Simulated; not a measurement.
One base run on CdAg₂GeO₄ (I-42m, 8 atoms in the cell) and variants with one or two settings moved

```
CELL_PARAMETERS angstrom
     -2.31147     2.31147     4.54039
      2.31147    -2.31147     4.54039
      2.31147     2.31147    -4.54039
ATOMIC_POSITIONS crystal
  Ag 0.25000 0.75000 0.50000
  Ag 0.75000 0.25000 0.50000
  Cd 0.00000 0.00000 0.00000
  O  0.37700 0.88700 0.00000
  O  0.11300 0.11300 0.49000
  O  0.62300 0.62300 0.51000
  O  0.88700 0.37700 0.00000
  Ge 0.50000 0.50000 0.00000
```

Base run A: PBE, self-consistent single point.

Its settings: basis.ecutwfc = 420 eV; kpoints.mp_grid.grid = 5 5 5; kpoints.mp_grid.shift = 0.5 0.5 0.5; hamiltonian.xc = pbe; hamiltonian.pseudopotentials = {kind: paw}, with the files named one by one; scf.occupations.method = methfessel_paxton; scf.occupations.width = 0.136 eV.

The starting cell was generated: these elements placed on a structure prototype, without a prior relaxation; it need not be a known phase or ordering of this composition. In the base run, with a pressure of about 52 GPa the cell is away from its equilibrium volume at this level. In the base run, forces exceed 1 eV/Å. The program's pressure includes its estimate of the finite-basis (Pulay) stress. The run gives no clean gap (levels at the Fermi energy touch, overlap or are partly filled at this smearing), which alone does not show that the compound is a metal.

ΔF is the free energy per atom less that of run A. A dash stands where there is no value to compare (another energy zero or no entropy term, no result, no spin, no clean gap, or a mesh too coarse for one). Total energies depend on the potentials, the functional and any Hubbard or dispersion term, so they are compared only between runs that share all of them.

Run A gave: pressure (GPa) 51.94; largest force (eV/Å) 4.510; k-points 18.

Runs:
- B: scf.occupations.method: methfessel_paxton → cold; scf.occupations.width: 0.136 eV → 0.1 eV
- C: hamiltonian.xc: pbe → rpbe; hamiltonian.pseudopotentials: {kind: paw}, with the files named one by one → {kind: paw} (the program's default PAW files) [RPBE]
- D: crystal.symmetry.detect: default → false
- E: kpoints.mp_grid.grid: 5 5 5 → 20 20 20
- F: kpoints.mp_grid.grid: 5 5 5 → 4 4 4
- G: scf.mixing.algorithm: default (the program chose MSR1) → anderson; scf.mixing.beta: default → 1
- H: scf.mixing.preconditioner: default (the program chose LDOS) → kerker; scf.mixing.q_tf: default → 0.5

**Question.** What does run E change against A?

**Answer.** The free energy is nearly the same (within 1 meV/atom), the pressure moves little (51.94 to 51.89 GPa) and the largest force goes from 4.510 to 4.591 eV/Å.

**Question.** What does run C change against A?

**Answer.** The pressure goes from 51.94 to 56.73 GPa and the largest force goes from 4.510 to 4.654 eV/Å.

```json
[
 {"run": "A", "ΔF (meV/atom)": "0.00", "pressure (GPa)": "51.94", "largest force (eV/Å)": "4.510", "k-points": "18"},
 {"run": "B", "ΔF (meV/atom)": "0.17", "pressure (GPa)": "51.97", "largest force (eV/Å)": "4.467", "k-points": "18"},
 {"run": "C", "ΔF (meV/atom)": "–", "pressure (GPa)": "56.73", "largest force (eV/Å)": "4.654", "k-points": "18"},
 {"run": "D", "ΔF (meV/atom)": "0.00", "pressure (GPa)": "51.94", "largest force (eV/Å)": "4.510", "k-points": "63"},
 {"run": "E", "ΔF (meV/atom)": "0.77", "pressure (GPa)": "51.89", "largest force (eV/Å)": "4.591", "k-points": "635"},
 {"run": "F", "ΔF (meV/atom)": "2.9", "pressure (GPa)": "51.85", "largest force (eV/Å)": "4.695", "k-points": "11"},
 {"run": "G", "ΔF (meV/atom)": "0.00", "pressure (GPa)": "51.94", "largest force (eV/Å)": "4.510", "k-points": "18"},
 {"run": "H", "ΔF (meV/atom)": "0.00", "pressure (GPa)": "51.94", "largest force (eV/Å)": "4.510", "k-points": "18"}
]
```

Keys are those of the program.
